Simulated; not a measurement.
Take IrO$_{2}$ in the rutile structure (space group P4_2/mnm, No. 136; a = 4.472 Å, c = 3.154 Å) as the base.

The other end (x = 1) is OsO$_{2}$ in the rutile structure (space group P4_2/mnm, No. 136; a model cell): 10.52 Å³/atom, gap zero.

The values are results of PBEsol (PAW, spin-orbit coupling left out), earlier PAW set, not measurements.

Before the change:

- Shortest interatomic distance: 1.953 Å

One thing is altered: Os replaces 25.0 % of the Ir, ordered in a cell of 12 atoms (starting symmetry Cmmm) and fully relaxed.

Starting cell:

```xyz
12
Lattice="-4.4723 0.0000 0.0000 0.0000 -4.4723 0.0000 0.0000 0.0000 6.3082" Properties=species:S:1:pos:R:3 pbc="T T T"
Ir     0.0000     0.0000     0.0000
Ir     0.0000     0.0000     3.1541
Os    -2.2361    -2.2361     1.5770
Ir    -2.2361    -2.2361     4.7311
O     -3.0913    -3.0913     0.0000
O     -3.0913    -3.0913     3.1541
O     -0.8551    -3.6172     1.5770
O     -0.8551    -3.6172     4.7311
O     -3.6172    -0.8551     1.5770
O     -3.6172    -0.8551     4.7311
O     -1.3810    -1.3810     0.0000
O     -1.3810    -1.3810     3.1541
```

### Question
Predict the new mixing energy.

### Answer
The mixing energy comes out as -0.02 eV/atom (to 0.01 eV only: unlike meshes or grids).

### Question
How does this affect the deviation of the volume from the linear?

### Answer
The deviation of the volume from the linear (Vegard-type) interpolation is +0.1 %.

### Question
How does this affect the shortest interatomic distance?

### Answer
The shortest interatomic distance shrinks by 0.028 Å to 1.925 Å.

These are small ordered cells, not random alloys; other orderings at the same x differ. No phonon test of stability was made. No Hubbard U is applied, and correlation can decide whether such a compound is a metal. All final runs are without spin polarisation. An odd electron count without spin: Ir3OsO8.
